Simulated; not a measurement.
(C)13/(BN)1 zinc blende (110) superlattice on BN

A (110) superlattice of 13 layers of C and 1 of BN (both in the zinc blende type), in-plane lattice that of BN; the cell holds C26B1N1.

These are PBE (plane waves to 420 eV, PAW) values and carry that method's errors. Scalar-relativistic, without spin–orbit coupling; PBE gaps are too small against experiment. Its k-point mesh 9×7×2, Fermi–Dirac width 0.01 eV.

- period = 17.69 Å
- in-plane lattice vector = 2.563 Å
- strain of bulk C held on this lattice, in plane and along the normal = +1.49 %, then -0.18 %
- PBE gap of the superlattice over the mesh and listed points off it = 3.66 eV

```
CELL_PARAMETERS angstrom
      2.56304     0.00000     0.00000
      0.00000     3.62470     0.00000
      0.00000     0.00000    17.69060
ATOMIC_POSITIONS crystal
  C  0.00000 0.00535 0.00030
  C  0.50000 0.25026 0.00102
  C  0.50000 0.49724 0.07184
  C  0.00000 0.74615 0.07083
  C  0.00000 0.99892 0.14241
  C  0.50000 0.24872 0.14296
  C  0.50000 0.49819 0.21406
  C  0.00000 0.74800 0.21380
  C  0.00000 0.99848 0.28512
  C  0.50000 0.24832 0.28525
  C  0.50000 0.49832 0.35646
  C  0.00000 0.74817 0.35641
  C  0.00000 0.99842 0.42769
  C  0.50000 0.24826 0.42769
  C  0.50000 0.49832 0.49892
  C  0.00000 0.74817 0.49896
  C  0.00000 0.99848 0.57025
  C  0.50000 0.24832 0.57013
  C  0.50000 0.49819 0.64132
  C  0.00000 0.74800 0.64158
  C  0.00000 0.99892 0.71297
  C  0.50000 0.24872 0.71242
  C  0.50000 0.49724 0.78354
  C  0.00000 0.74615 0.78455
  C  0.00000 0.00535 0.85507
  C  0.50000 0.25026 0.85435
  B  0.50000 0.51052 0.92769
  N  0.00000 0.77057 0.92769
```
